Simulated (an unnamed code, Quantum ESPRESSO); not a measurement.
One structure in several programs: ScBi (Fm-3m, 2 atoms in the cell)

Self-consistent single point.

```yaml
crystal:
  lattice:
    - [0.00000, 3.07776, 3.07776]
    - [3.07776, 0.00000, 3.07776]
    - [3.07776, 3.07776, 0.00000]
  atoms:
    - { symbol: Sc, position: [0.50000, 0.50000, 0.50000] }
    - { symbol: Bi, position: [0.00000, 0.00000, 0.00000] }
```

Shared settings, as the unnamed code writes them: kpoints.mp_grid.grid = 8 8 8; magnetization.spin_orbit = true; scf.occupations.method = gaussian; scf.occupations.width = 0.2 eV. Potentials and cutoffs stand in the table.

```csv
code,model,pressure (GPa),cutoff
unnamed code,"LDA (PW92) with spin-orbit coupling, PAW files made with PBE",-7.41,420 eV
Quantum ESPRESSO,"LDA (PZ), spin-orbit coupling, PseudoDojo fully relativistic norm-conserving (PBE) pseudopotentials",-7.34,80 Ry
```

The spread over the programs that give each value: pressure within 0.07 GPa.

The unnamed code's pressure is given at a fixed set of plane waves, as the other plane-wave codes print theirs; with its correction for the finite basis it is -7.37 GPa. The same LDA comes in different parametrisations, which differ slightly.

The starting cell comes from a database of computed structures (which also holds hypothetical and non-ambient phases and stackings), without a prior relaxation at this level. Its lattice was rescaled by a random factor within 2.5 % of one.

Left out of this page: Elk (with a known weakness of the program).

Keys are those of the unnamed code.
